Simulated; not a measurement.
**TiB2: response to strain**

Base system: TiB2 (space group P6/mmm, No. 191; relaxed with 0.1 eV smearing).

```
TiB2
1.0
    3.03238     0.00000     0.00000
   -1.51619     2.62612     0.00000
    0.00000     0.00000     3.22383
Ti B
1 2
Direct
  0.00000   0.00000   0.00000
  0.66667   0.33333   0.50000
  0.33333   0.66667   0.50000
```

Strains are applied to the cell and any free atomic positions relax.

Computed with plane-wave PAW DFT at the PBE level (unnamed code 420 eV), without spin-orbit coupling.

Candidates:
(a) isotropic strain +1.50 %
(b) isotropic strain +2.50 %
(c) isotropic strain +0.50 %
(d) isotropic strain +2.00 %

Notes on the quantities. energy relative to the base: free energy F.

**Question.** About how far does each lie above the base in energy, in meV/atom? List them lowest first.

**Answer.** (c) isotropic strain +0.50 % (+1.5 meV/atom), (a) isotropic strain +1.50 % (+13 meV/atom), (d) isotropic strain +2.00 % (+23 meV/atom), (b) isotropic strain +2.50 % (+36 meV/atom)

Whether these cells are dynamically stable was not tested. All final runs are without spin polarisation.
